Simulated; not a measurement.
Cubic perovskite PbTiO3 (cubic high-temperature phase), treated with HSE06 (plane waves, PAW).

Numerical settings: plane-wave cutoff 520 eV, 6×6×6 k mesh, no spin polarisation, scalar-relativistic PAW data made under PBE.

Computed at the level's own relaxed cell.

Elastic tensor (GPa, Voigt notation, ions relaxed):

```
  324.7   133.7   133.7     0.0     0.0     0.0
  133.7   324.7   133.7     0.0     0.0     0.0
  133.7   133.7   324.7     0.0     0.0     0.0
    0.0     0.0     0.0   113.9     0.0     0.0
    0.0     0.0     0.0     0.0   113.9     0.0
    0.0     0.0     0.0     0.0     0.0   113.9
```

Worked from these constants: the tetragonal shear constant is C′ = (C11 − C12)/2 = 95.5 GPa against C44 = 113.9 GPa, so the tetragonal shear is the softer. The Zener ratio C44/C′ is 1.19 (1 for an isotropic solid), and the Cauchy pressure C12 − C44 is 19.8 GPa. With C11 + 2C12 = 592.1 GPa all three Born conditions hold; they don't test modes at the zone boundary.

Note: the relaxation could not lower the start's symmetry, so the cell can be a saddle point above a distorted one.

Spin–orbit coupling is not included; it can shift volumes and moduli of such heavy elements.

The computed numbers hold no vibrational or temperature effects.

The program is an electronic-structure code.
